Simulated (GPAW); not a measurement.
A self-consistent single point of SiOs (P2_13, 8 atoms in the cell) with GPAW.

Method of the run: LDA (Perdew-Wang 92), GPAW PAW datasets LDA (gpaw-data 1.0.1) (plane waves; GPAW).

The change in words: lattice scaled by 0.98. Reference geometry:
```
SiOs
1.0
    4.76599     0.00000     0.00000
    0.00000     4.76599     0.00000
    0.00000     0.00000     4.76599
Si Os
4 4
Cartesian
  0.78524   1.59775   3.16824
  1.59775   3.16824   0.78524
  3.16824   0.78524   1.59775
  3.98075   3.98075   3.98075
  4.18058   2.96840   1.79759
  2.96840   1.79759   4.18058
  1.79759   4.18058   2.96840
  0.58541   0.58541   0.58541
```

Reference input (self-consistent single point, DFT LDA (Perdew-Wang 92), plane waves, GPAW PAW datasets LDA (gpaw-data 1.0.1)): mode = pw; ecut = 600 eV; xc = LDA; kpts = 6 6 6; mesh shift (steps) = 0 0 0; occupations.name = fixed-uniform; nbands = -8; convergence.density = 1e-05 e/electron; convergence.energy = 1e-05 eV/electron; convergence.bands = -6; symmetry.symmorphic = false; symmetry.tolerance = 0.0005. This run's input differs from it in these lines:

```diff
@@ -5,5 +5,5 @@
 atoms = Atoms(['Si', 'Si', 'Si', 'Si', 'Os', 'Os', 'Os', 'Os'],
-              cell=[[4.765990, 0.000000, 0.000000],
-                    [0.000000, 4.765990, 0.000000],
-                    [0.000000, 0.000000, 4.765990]],
+              cell=[[4.670670, 0.000000, 0.000000],
+                    [0.000000, 4.670670, 0.000000],
+                    [0.000000, 0.000000, 4.670670]],
               scaled_positions=[[0.164760, 0.335240, 0.664760],
```

Log, with long lists cut:

```
     iter     time        total  log10-change:
                         energy   eigst   dens
iter:   1 --:--:--   -77.803459   +0.62
iter:   2 --:--:--   -78.171009   -0.22  -1.20
iter:   3 --:--:--   -77.816795   -1.24  -1.21
iter:   4 --:--:--   -77.536556   -1.27  -1.32
iter:   5 --:--:--   -77.513427   -2.28  -1.92
   [... 4 lines left out ...]
iter:  10 --:--:--   -77.512215   -2.98  -2.46
iter:  11 --:--:--   -77.508996   -2.36  -2.50
iter:  12 --:--:--   -77.499824   -3.36  -2.61
iter:  13 --:--:--   -77.499857   -4.89  -3.64
iter:  14 --:--:--   -77.499914c  -5.04  -3.65
iter:  15 --:--:--   -77.499855c  -5.79  -3.54
   [... lines left out ...]
iter:  21 --:--:--   -77.499822c  -6.00  -4.19
iter:  22 --:--:--   -77.499822c  -6.73  -4.31
iter:  23 --:--:--   -77.499825c  -6.53  -4.36
iter:  24 --:--:--   -77.499821c  -6.70  -4.26
iter:  25 --:--:--   -77.499821c  -7.04  -4.56
iter:  26 --:--:--   -77.499822c  -6.90  -4.56
iter:  27 --:--:--   -77.499821c  -6.88  -4.50
iter:  28 --:--:--   -77.499821c  -8.32c -4.78
iter:  29 --:--:--   -77.499821c  -8.60c -4.85
iter:  30 --:--:--   -77.499821c  -8.23c -4.85
iter:  31 --:--:--   -77.499821c  -7.81c -4.96
iter:  32 --:--:--   -77.499821c  -8.06c -4.89
iter:  33 --:--:--   -77.499821c  -8.36c -5.18c
Converged after 33 iterations.

Dipole moment: (0.000000, 0.000000, 0.000000) |e|*Ang

Energy contributions relative to reference atoms: (reference = -1906063.458533)

Kinetic:       +108.885474
Potential:      -90.252850
External:        +0.000000
XC:             -94.932938
Entropy (-ST):   +0.000000
Local:           -1.199508
SIC:             +0.000000
--------------------------
Free energy:    -77.499821
Extrapolated:   -77.499821

Showing only first 2 kpts
 Kpt  Band  Eigenvalues  Occupancy
  0    34     13.73209    2.00000
  0    35     13.73209    2.00000
  0    36     15.42787    0.00000
  0    37     15.42787    0.00000

  1    34     13.69024    2.00000
  1    35     13.78313    2.00000
  1    36     14.86161    0.00000
  1    37     15.24919    0.00000

Fermi level: 14.17208

Gap: 0.539 eV
Transition (v -> c):
   [... lines left out ...]
Direct gap: 0.560 eV
   [... lines left out ...]
  2 Si   -0.14616   -0.14616    0.14616
  3 Si    0.14616    0.14616    0.14616
  4 Os   -0.32110    0.32110   -0.32110
  5 Os    0.32110   -0.32110   -0.32110
  6 Os   -0.32110   -0.32110    0.32110
  7 Os    0.32110    0.32110    0.32110

Stress tensor:
    -0.071620     0.000000    -0.000000
     0.000000    -0.071620     0.000000
    -0.000000     0.000000    -0.071620
Stress (GPa, Voigt): [-11.4748 -11.4748 -11.4748   0.      -0.       0.    ]
```

The run converged in 33 iterations. GPAW prints stress with tension positive. Against the reference run the free energy goes up by 8.0 meV/atom, the pressure goes from -7.26 to 11.47 GPa, the largest force goes from 0.065 to 0.556 eV/Å and the gap on the mesh goes from 0.505 to 0.539 eV.

The starting cell comes from a database of computed structures (which also holds hypothetical and non-ambient phases and stackings), without a prior relaxation at this level. For this run, on top of that: lattice scaled by 0.98. Spin-orbit coupling is off. With a pressure of about 11 GPa the cell is away from its equilibrium volume at this level.

Cost on one core of a shared machine: roughly 3 min.
